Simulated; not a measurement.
## The (211) surface of silicon in its 1x1 cell, relaxed from an ideal cut (the real face may reconstruct), outermost plane spacing 1.12 Å in the ideal cut (in the relaxation like top atoms buckled by 0.7 Å)

All values below come from r2SCAN, at the PBE geometry (plane waves to 500 eV, PAW).

Set-up: 22 atoms, 11.2 Å thick at the start; mesh 7x3x1; 0.025 eV smearing; dipole correction on; single point; on the structure that PBE left under its start's symmetry; no spin (no spin-polarised run to compare, though such a face may carry moments), no spin-orbit, no U. The slab shows no gap on its mesh.

```
Quantity                                                                                Value
-------------------------------------------------------------------  ------------------------
surface energy (mean of both faces)                                                 1.90 J/m²
work function of the top face                                                         4.87 eV
ionisation potential (bulk valence edge below the top vacuum level)                   5.02 eV
cost                                                                 roughly 2.2 core-minutes
```
